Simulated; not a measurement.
Functionals compared on O on the (111) surface of silicon (2x2 Si adatom at T4; a constructed slab, bottom: 4 F on 4 bottom sites), one in a cell of 52 Å², started at the site 'over Si at depth 1.3 Å', in the program (plane waves, PAW). The structure was relaxed with PBE; the other rows are single points on it, each with its references at the same level. Cutoff 420 eV (500 eV for r2SCAN).

Model: 38-atom slab, 13.0 Å thick at the start with caps and adatoms under the adsorbate (thin: gaps and levels are the slab's own), 3x3x1 mesh, Fermi-Dirac 0.01 eV, dipole correction, 20 atoms held, the rest relaxed; symmetry of the start imposed; spin-polarised, no spin-orbit, no U, no dispersion correction. The starting moment vanished. At the end it is bonded to 2 Si. In PBE it is, or lies within 0.03 eV of, the lowest of the starts that converged. These notes are the PBE run's. r2SCAN: The program's check for a lower electronic state was not made. Adsorption energies are against ½ O2(g). A negative adsorption energy means that the adsorbate is more stable on the surface than in its reference.

```json
[
 {"functional": "PBE", "adsorption energy (eV)": "-3.67", "gap of the slab on its k-mesh (eV)": "0.49", "highest filled level below the top vacuum level (eV)": "4.81", "magnetic moment of the cell (μB)": "0.00"},
 {"functional": "RPBE", "adsorption energy (eV)": "-3.45", "gap of the slab on its k-mesh (eV)": "0.53", "highest filled level below the top vacuum level (eV)": "4.76", "magnetic moment of the cell (μB)": "0.00"},
 {"functional": "r2SCAN", "adsorption energy (eV)": "[?]", "gap of the slab on its k-mesh (eV)": "[?]", "highest filled level below the top vacuum level (eV)": "[?]", "magnetic moment of the cell (μB)": "0.00"}
]
```

Fill in the missing entries.


- r2SCAN, adsorption energy (eV): -3.89
- r2SCAN, gap of the slab on its k-mesh (eV): 0.65
- r2SCAN, highest filled level below the top vacuum level (eV): 4.98

The program is a code for electronic structure.
